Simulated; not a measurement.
Abridged output:

```
Relaxation: its limit of steps is 50 (relax.max_steps)
Pseudopotential: Cs, paw, valence charge 9
Pseudopotential: Pb, paw, valence charge 14
Pseudopotential: Br, paw, valence charge 7
Crystal: 5 atoms, lattice volume = 210.461 Å³
Basis set: ecut = 420 eV, 4089 PW (Γ), exchange–correlation on 80×80×90 points (8 copies of the dense FFT grid, shifted against one another)
Bands: 27, of which v1, the nominal top of the filled ones, is band 22 counted from 1 (21 counted from 0)
Symmetry: 16 space group operations
k-points: 40 of 216
Functional: x = pbe(κ = 0.804, μ = 0.2195149727645171), c = pbe(β = 0.06672455060314922)
SCF iter   1: F=—  HF=-25933.253807 eV  |F-HF|=—  |Δ(HF+E_count)|=         —  Δρ=5.01e-4  dr2=7.00e-4  ethr=1.77e-3  ⟨swp⟩=7.8  Hψ=5722  notcnv=0
SCF iter   2: F=—  HF=-25933.253469 eV  |F-HF|=—  |Δ(HF+E_count)|=   3.39e-4  Δρ=2.04e-4  dr2=1.33e-4  ethr=1.59e-6  ⟨swp⟩=3.2  Hψ=2935  notcnv=0  defer=5
SCF 1 converged in 6 iterations: F = -25933.253562 eV  dr2 = 3.87e-9
relax step   1: F+E_penalty+E_count = -25933.25356211 eV  Δ(F+E_penalty+E_count) = +0.000e0 eV  max|allowed force component| = 2.698e-29 eV/Å  Δτ_max = 0.0000 Å  P = +0.576 GPa  Ω = 210.461 Å³  fix = [a, b, gamma]  reactions: a +0.928, b +0.928 GPa  (6 SCF iters, dr2 threshold 1.00e-7 eV, accepted)
[... steps on the carried basis left out ...]
relax step   3: F+E_penalty+E_count = -25933.25385955 eV  Δ(F+E_penalty+E_count) = -1.071e-4 eV  max|allowed force component| = 7.471e-29 eV/Å  Δτ_max = 0.0000 Å  P = +0.635 GPa  Ω = 209.800 Å³  energy of the carried Pulay correction = +3.507e-5 eV  fix = [a, b, gamma]  reactions: a +0.952, b +0.952 GPa  (4 SCF iters, dr2 threshold 1.36e-8 eV, accepted)
Crystal: 5 atoms, lattice volume = 209.800 Å³
SCF iter   1: F=—  HF=-25933.253863 eV  |F-HF|=—  |Δ(HF+E_count)|=         —  Δρ=3.77e-6  dr2=1.39e-8  ethr=2.47e-7  ⟨swp⟩=3.6  Hψ=9080  notcnv=0
SCF iter   2: F=—  HF=-25933.253822 eV  |F-HF|=—  |Δ(HF+E_count)|=   4.12e-5  Δρ=1.81e-6  dr2=4.55e-9  ethr=3.15e-11  ⟨swp⟩=4.1  Hψ=3252  notcnv=0
SCF 4 converged in 6 iterations: F = -25933.253822 eV  dr2 = 4.49e-13
SCF converged after 6 iterations
Free energy (F): -25933.253822 eV
Internal energy: -25933.253822 eV  (E = F + TS)
E sigma→0 (E₀):  -25933.253822 eV
Fermi energy:    4.115512 eV
--- Forces (eV/Å), atoms counted from 1 ---
  atom   1  Cs    -0.00000000    -0.00000000     0.00000000
  atom   2  Pb     0.00000000     0.00000000     0.00000000
  atom   3  Br    -0.00000000     0.00000000     0.00000000
  atom   4  Br     0.00000000     0.00000000     0.00000000
  atom   5  Br     0.00000000     0.00000000     0.00000000
--- Stress (GPa, compression-positive) ---
        0.952236       0.000000       0.000000
        0.000000       0.952236       0.000000
        0.000000       0.000000       0.001449
  P = ⅓ Tr σ = 0.6353 GPa (6.353 kbar)
--- Relaxed structure (3 steps of the walk, 3 accepted, 1 SCFs on fresh bases) ---
  cell:  # Å, volume = 209.7999 Å³
    - [5.894732434, 0.0, 0.0]
    - [0.0, 5.894732434, 0.0]
    - [0.0, 0.0, 6.037775780851124]
  atoms:
    - { symbol: Cs, position: [-1.9909530635602735e-36, -1.2762519626613723e-38, 0.0] }
    - { symbol: Pb, position: [0.5, 0.5, 0.49999999999999994] }
    - { symbol: Br, position: [0.5, 1.9143779439920583e-38, 0.49999999999999994] }
    - { symbol: Br, position: [1.5825524352182623e-36, 0.5, 0.49999999999999994] }
    - { symbol: Br, position: [0.5, 0.5, 0.0] }
```

Problem. What was computed, and what are the main results?

Solution. CsPbBr3, 5 atoms in the cell, with the program, PBE, PAW, cutoff 420 eV, scalar-relativistic without spin-orbit coupling. The last SCF converged to F = -25933.253822 eV, or -5186.6508 eV per atom, at a pressure of 0.64 GPa. The total energy compares only with runs of the same code, potentials and settings.

Spin-orbit coupling, missing from the scalar runs, can matter with Pb. The cells carry an imposed strain or load. Whether these cells are dynamically stable was not tested. The cell was made from CsPbBr3 in the cubic perovskite structure (space group Pm-3m, No. 221) by this change: biaxial strain −1.80 %, plane normal [001], relaxed out of plane. Many cubic perovskites are stable only at high temperature; tilts and polar distortions were not tested. This is not the structure that CsPbBr3 has at room temperature and ambient pressure.

Keys are those of the program.
